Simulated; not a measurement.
```xyz
24
Lattice="5.5739 0.0000 0.0000 0.0000 5.2437 0.0000 0.0000 0.0000 9.3063" Properties=species:S:1:pos:R:3 pbc="T T T"
Al    -0.0350     0.0217     0.0095
N     -0.0613     1.9339     0.0550
Al     3.7510     2.6435     0.0095
N      3.7772     4.5557     0.0550
Al     2.7857    -0.0109     1.5166
N      2.7561     1.9579     1.4992
Al     0.9302     2.6110     1.5166
N      0.9598     4.5798     1.4992
Al    -0.0036    -0.0113     3.0555
N     -0.0203     1.9626     3.0555
Al     3.7196     2.6105     3.0555
N      3.7362     4.5844     3.0555
Al     2.7857    -0.0109     4.5944
N      2.7561     1.9579     4.6118
Al     0.9302     2.6110     4.5944
N      0.9598     4.5798     4.6118
Al    -0.0350     0.0217     6.1015
N     -0.0613     1.9339     6.0560
Al     3.7510     2.6435     6.1015
N      3.7772     4.5557     6.0560
Zn     2.8788    -0.0754     7.7086
O      2.9377     2.1488     7.7086
Zn     0.8371     2.5465     7.7086
O      0.7782     4.7707     7.7086
```

Method: PBE (plane waves to 420 eV, PAW). Scalar-relativistic, without spin–orbit coupling; PBE gaps are too small against experiment. Its k-point mesh 4×5×3, Fermi–Dirac width 0.01 eV.

**Question.** This cell holds two materials in layers. Name them, and give its gap.

**Answer.** A (11-20) superlattice of 5 layers of AlN and 1 of ZnO (both in the wurtzite type), in-plane lattice that of GaN; the cell holds Al10N10Zn2O2.
The strain of bulk AlN held on this lattice, in plane and along the normal is +2.81 and +4.50 %, then -1.68 %, the strain of bulk ZnO held on this lattice, in plane and along the normal comes out as -1.87 and -0.95 %, then +1.58 % and the PBE gap of the superlattice over the mesh and listed points off it comes out as 2.68 eV.
